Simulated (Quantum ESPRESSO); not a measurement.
A working Quantum ESPRESSO input for KNbO₃ (Pm-3m, 5 atoms in the cell) (DFT, PBE, plane waves, PseudoDojo standard norm-conserving (PBE) pseudopotentials):

```fortran
&control
  calculation = 'scf'
  outdir = './tmp'
  pseudo_dir = './'
  tprnfor = .true.
  tstress = .true.
/
&system
  ibrav = 0
  nat = 5
  ntyp = 3
  ecutwfc = 85
  occupations = 'smearing'
  smearing = 'gaussian'
  degauss = 0.000734986
/
&electrons
  conv_thr = 1.0e-11
/
ATOMIC_SPECIES
K     39.0983  K.upf
Nb    92.9064  Nb.upf
O     15.9990  O.upf
CELL_PARAMETERS angstrom
   4.073098000     0.000000000     0.000000000
   0.000000000     4.073098000     0.000000000
   0.000000000     0.000000000     4.073098000
ATOMIC_POSITIONS crystal
K     0.000000000    0.000000000    0.000000000
Nb    0.500000000    0.500000000    0.500000000
O     0.000000000    0.500000000    0.500000000
O     0.500000000    0.000000000    0.500000000
O     0.500000000    0.500000000    0.000000000
K_POINTS automatic
7 7 7  1 1 1
```

The run converged in 14 iterations: free energy E − TS -3868.7867 eV; pressure -5.87 GPa. Each of these slips is then made, one at a time:

(1)
```diff
-/
-&electrons
-  conv_thr = 1.0e-11
```

(2)
```diff
-  degauss = 0.000734986
```

### Question
What happens in each case?

### Answer

(1) A required namelist left out. The program stopped before any SCF iteration.
```
Error in routine  read_namelists (1):
bad line in namelist &electrons: "7 7 7  1 1 1" (error could be in the previous line)
```

(2) Smearing without a width. The program stopped before any SCF iteration.
```
Error in routine  set_occupations (1):
smearing requires a value for gaussian broadening (degauss)
```

The starting cell comes from a database of computed structures (which also holds hypothetical and non-ambient phases and stackings), without a prior relaxation at this level. Its lattice was rescaled by a random factor within 2.5 % of one. Spin polarisation is off. In the base run, with a pressure of about -6 GPa the cell is away from its equilibrium volume at this level.

Left out of this page: 1 run of the series stopped by limits of time or memory; 3 runs of the series outside the window shown, repeating another row's setting, or not comparable.
